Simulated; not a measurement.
The parent structure is Ce in the fcc (Cu type) structure (space group Fm-3m, No. 225; relaxed with 0.1 eV smearing).

```yaml
crystal:
  lattice:
    - [0.00000, 2.37538, 2.37538]
    - [2.37538, 0.00000, 2.37538]
    - [2.37538, 2.37538, 0.00000]
  atoms:
    - { symbol: Ce, position: [0.00000, 0.00000, 0.00000] }
```

Cartesian axes are those of the cell as printed.

All numbers come from PBE, no spin-orbit coupling, earlier PAW set.

Base values:

```
Item       Result
--------  -------
Pressure  0.0 GPa
```

Modification: biaxial strain −0.62 %, plane normal [001], relaxed out of plane (Cartesian); in-plane vectors clamped, the third vector and the atoms free.

Q: Estimate the effect on the pressure.

A: The pressure (mean of the normal stresses, compression positive) goes from zero to 0.2 GPa.

Q: What happens to the energy relative to the base?

A: The energy rises by 0.4 meV/atom.

Q: How does this affect the out-of-plane strain?

A: The out-of-plane strain is +0.55 %.

Open 4f shells without U are poorly described, and the f state was not checked. Whether these cells are dynamically stable was not tested. Starting moments died away, wholly or in part, for the base; another magnetic solution may exist. All final runs are without spin polarisation.
